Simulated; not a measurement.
Starting geometry of a relaxation of a model of amorphous Ti16Te32, as a machine-learned potential (CHGNet) left it. It is a model cell: composition and starting density were chosen by hand, and all elements were melted together.

```
TiTe2
1.0
   11.10552     0.00000     0.00000
    0.00000    11.10552     0.00000
    0.00000     0.00000    11.10552
Ti Te
16 32
Direct
  0.69232   0.32523   0.63025
  0.77395   0.07834   0.47907
  0.37921   0.13012   0.34043
  0.83811   0.57898   0.20635
  0.66710   0.61575   0.62190
  0.75671   0.24520   0.89367
  0.09909   0.74097   0.17239
  0.87314   0.83101   0.07867
  0.98344   0.96740   0.29554
  0.26474   0.78700   0.78387
  0.49313   0.32012   0.17175
  0.76385   0.74796   0.84750
  0.26865   0.98967   0.55200
  0.87253   0.12912   0.10693
  0.26040   0.50959   0.08466
  0.33961   0.29235   0.74697
  0.26150   0.74050   0.55016
  0.88703   0.17721   0.68485
  0.00209   0.80710   0.81283
  0.64905   0.63572   0.37395
  0.99343   0.27472   0.95048
  0.42213   0.53350   0.27185
  0.30328   0.74808   0.03183
  0.06877   0.97986   0.06325
  0.23614   0.92258   0.30767
  0.87506   0.48684   0.58254
  0.97048   0.61158   0.99694
  0.51001   0.74675   0.77878
  0.73860   0.85751   0.62080
  0.73730   0.96936   0.25350
  0.44829   0.41857   0.94564
  0.94745   0.73363   0.36634
  0.45848   0.08198   0.11018
  0.08368   0.50517   0.26455
  0.47799   0.45295   0.60507
  0.25329   0.25763   0.15796
  0.55432   0.16602   0.76481
  0.74718   0.99325   0.93560
  0.60308   0.25028   0.40223
  0.24716   0.24249   0.51955
  0.73416   0.48662   0.82653
  0.73969   0.35299   0.12898
  0.51381   0.98385   0.49219
  0.66194   0.69724   0.07322
  0.26544   0.04249   0.79340
  0.94049   0.20645   0.33566
  0.01673   0.99053   0.54287
  0.22801   0.51047   0.81780
```

Computed with PBE-D3(BJ), scalar-relativistic without spin-orbit coupling, PAW (unnamed code default set, large-core Te) (plane waves to 420 eV). Sampling: one k-point at (1/4, 1/4, 1/4); Fermi-Dirac width 0.05 eV; no spin polarisation. One k-point is coarse where levels lie close to the Fermi energy, as here: forces can move by some tenths of an eV/Å on a denser mesh. The cell may change its volume, not its shape.

Bonds are counted up to Ti-Ti 3.96 Å, Ti-Te 3.60 Å, Te-Te 3.31 Å.

**Question.** What does the relaxation do?

**Answer.** The energy falls by 78 meV/atom in 18 steps, and the largest force component goes from 1.05 to 0.020 eV/Å. The run converged. The volume changes by -7.6 %, to 1266.2 Å³ (the energy change holds a step of up to some meV/atom where a fresh plane-wave basis is taken at the new cell). Stress components of up to 0.8 GPa stay. Mean coordination at one set of cut-offs (metal atoms count anions alone where O, N, F or Cl are present): Ti 8.62 to 9.31, Te 3.69 to 3.91.

**Question.** How do the atoms move (Å, apart from the cell's own change and a common shift)?

**Answer.** 
| atom | dx | dy | dz |
|---|---|---|---|
| Te26 | -0.68 | -0.03 | -1.18 |
| Te18 | 0.08 | 0.67 | -0.41 |
| Te20 | -0.53 | 0.49 | -0.10 |
| Te17 | -0.55 | -0.02 | 0.38 |
| Te23 | 0.52 | -0.11 | 0.32 |
| Te37 | 0.27 | -0.26 | -0.42 |
| Te19 | 0.26 | 0.12 | 0.43 |
| Ti1 | -0.40 | 0.25 | -0.14 |
| Te29 | 0.40 | -0.25 | -0.12 |
| Ti10 | 0.06 | -0.25 | 0.42 |
| Te35 | -0.35 | 0.29 | -0.09 |
| Te32 | -0.13 | 0.24 | -0.34 |
| Ti9 | 0.21 | 0.26 | 0.25 |
| Ti7 | 0.13 | 0.07 | -0.39 |
| Te33 | 0.31 | -0.26 | 0.11 |
| Te22 | -0.12 | -0.32 | 0.24 |
| Te34 | 0.24 | 0.27 | 0.17 |
| Te27 | -0.18 | -0.28 | 0.19 |
| Ti4 | -0.25 | -0.14 | 0.24 |
| Te47 | 0.00 | -0.07 | 0.35 |
| Te24 | 0.21 | 0.21 | 0.19 |
| Te45 | 0.18 | -0.03 | 0.29 |
| Te36 | -0.18 | 0.14 | 0.22 |
| Ti16 | 0.25 | -0.14 | -0.11 |
| Te25 | 0.09 | -0.22 | 0.19 |
| Te48 | -0.26 | -0.12 | -0.06 |
| Ti2 | -0.18 | 0.01 | 0.21 |
| Te28 | 0.11 | 0.24 | -0.05 |
| Ti13 | 0.05 | 0.03 | 0.26 |
| Ti6 | 0.18 | 0.00 | -0.20 |
| Te31 | 0.18 | -0.18 | -0.06 |
| Te21 | 0.20 | -0.09 | -0.14 |
| Ti15 | 0.05 | -0.05 | -0.25 |
| Te43 | -0.05 | -0.22 | -0.10 |
| Ti11 | -0.07 | -0.20 | -0.06 |
| Ti12 | 0.19 | -0.09 | 0.02 |
| Te46 | 0.00 | 0.19 | 0.07 |
| Te39 | -0.17 | -0.06 | -0.07 |
| Te42 | -0.06 | -0.15 | -0.09 |
| Ti3 | -0.13 | -0.10 | 0.00 |
| Te41 | 0.04 | 0.04 | -0.15 |
| Ti5 | -0.14 | 0.02 | -0.07 |
| Te38 | 0.13 | 0.05 | -0.06 |
| Ti8 | 0.04 | 0.04 | 0.13 |
| Te40 | -0.12 | -0.06 | 0.04 |
| Te44 | 0.05 | -0.08 | -0.05 |
| Ti14 | 0.10 | 0.04 | -0.01 |
| Te30 | 0.01 | 0.09 | 0.04 |
